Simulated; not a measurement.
AlAs with two functionals, biaxial strain +3.74 %, plane normal [001], relaxed out of plane

Start from AlAs in the zinc blende structure (space group F-43m, No. 216; a = 5.728 Å). Axes: x, y, z lie along the cube axes.

(Cell as relaxed with PBE.)

Levels (PAW): PBE (420 eV, no spin-orbit coupling); PBEsol (420 eV, without spin-orbit coupling).

Each level relaxes its own structure.

```json
[
 {"base": "volume per atom", "PBE": "23.50 Å³", "PBEsol": "22.84 Å³"},
 {"base": "lattice parameter a", "PBE": "5.728 Å", "PBEsol": "5.675 Å"},
 {"base": "band gap", "PBE": "1.50 eV", "PBEsol": "1.34 eV"}
]
```

Modification: biaxial strain +3.74 %, plane normal [001], relaxed out of plane (Cartesian); in-plane vectors clamped, the third vector and the atoms free.

| quantity | PBE | PBEsol |
|---|---|---|
| band gap | 1.15 eV | 0.97 eV |
| out-of-plane strain | -3.66 % | -3.96 % |
| valence-band top at Γ (three highest levels, from the VBM) | 0.00, -0.31, -0.31 eV | 0.00, -0.33, -0.33 eV |

PBE's band gap lies 0.18 eV above PBEsol's; PBE's out-of-plane strain lies 0.30 % above PBEsol's. Neither level is exact; PBEsol is the comparison here, not a measurement.

Gaps are read on the SCF mesh and a high-symmetry path. No phonon test of stability was made.
